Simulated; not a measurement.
**A computed series for PbI2: thickness series**

Base system: PbI₂ in the CdI2 type structure (space group P-3m1, No. 164).

```xyz
3
Lattice="4.5590 0.0000 0.0000 -2.2795 3.9482 0.0000 0.0000 0.0000 6.9727" Properties=species:S:1:pos:R:3 pbc="T T T"
Pb     0.0000     0.0000     0.0000
I      0.0000     2.6321     1.8892
I      2.2795     1.3161     5.0835
```

Free-standing slabs (3 atom(s) a layer) normal to the stacking axis with 15 Å of vacuum; in-plane cell relaxed.

All numbers come from PBE-D3(BJ)/PAW, no SOC.

Notes on the quantities. electron mass: in plane; excess energy per area of both faces: slab less bulk energy over the cell's area: twice a surface energy.

```csv
case,band gap,electron mass,excess energy per area of both faces,shortest interatomic distance
base,2.18 eV,–,–,3.240 Å
1 layer,___,___,___,___
2 layers,2.44 eV,0.25 mₑ (at Γ),0.21 J/m²,3.242 Å
3 layers,2.33 eV,0.25 mₑ (at Γ),0.21 J/m²,3.239 Å
```

Q: What belongs in the blanks?

A: 
- 1 layer, band gap: 2.58 eV
- 1 layer, electron mass: 0.27 mₑ (at Γ)
- 1 layer, excess energy per area of both faces: 0.20 J/m²
- 1 layer, shortest interatomic distance: 3.246 Å

The excess energy carries the mismatch between the slab's and the bulk's meshes. With I and Pb present, leaving out spin-orbit coupling can change the band edges. Effective masses come from finite differences of ±0.01 Å⁻¹. Whether these cells are dynamically stable was not tested.
